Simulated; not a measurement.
Starting structure for a constructed model of the (0001) surface of hcp Mg, a layer of Hf in place of the second plane (bottom of the slab: a bare face, its two planes held).

```xyz
6
Lattice="3.1990 0.0000 0.0000 -1.5995 2.7704 0.0000 0.0000 0.0000 29.5000" Properties=species:S:1:pos:R:3 pbc="T T T"
Mg     1.5995     0.9235     8.0721
Mg     0.0000     1.8470    10.6617
Mg     1.5995     0.9235    13.2512
Mg     0.0000     1.8470    15.8408
Hf     1.5995     0.9235    18.6343
Mg     0.0000     1.8470    21.4279
```

Computed with PBE (plane waves to 420 eV, PAW).

Model: 6-atom slab, 13.4 Å thick at the start, 13x13x1 mesh, Fermi-Dirac 0.1 eV, dipole correction, 2 atoms held, the rest relaxed; symmetry of the start imposed; no spin, no spin-orbit, no U. Held atoms (counted from 1): 1, 2.

Q: Which atoms move most when this structure relaxes, how far, and what energy is gained?

A: the energy falls by 0.089 eV. It is one candidate, not shown to be the stable structure of the face. Moves over a fifth of the largest (Å, atoms counted from 1):

```tsv
atom	Δx	Δy	Δz
Mg6	0.00	0.00	-0.37
Hf5	0.00	0.00	-0.15
```

Path of the relaxation:

```
step  E − E_final (eV)  largest force component (eV/Å)
----  ----------------  ------------------------------
1                0.089                           0.405
2                0.011                           0.162
3                0.001                           0.051
4                0.000                           0.008
```
